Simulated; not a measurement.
**WSi2 (model structure, started from the C54 type, Fddd, No. 70, 6 atoms in the cell): properties by level of theory**

```json
[
 {"level (code)": "PBE", "equilibrium volume per atom (Å³/atom)": "13.64", "formation enthalpy (eV/atom)": "-0.218"},
 {"level (code)": "PBEsol", "equilibrium volume per atom (Å³/atom)": "13.33", "formation enthalpy (eV/atom)": "-0.328"},
 {"level (code)": "PBE-D3(BJ)", "equilibrium volume per atom (Å³/atom)": "13.22", "formation enthalpy (eV/atom)": "-0.355"}
]
```

The program's density-functional and Hartree–Fock values are scalar-relativistic unless marked +SOC, with PAW data made under PBE.

Static lattice: no zero-point or thermal effects.

A model structure was made by putting elements into a prototype or built by hand; it is no filed structure, need not be a known phase, and can be a saddle point held by its symmetry.

The program is a code for electronic structure.
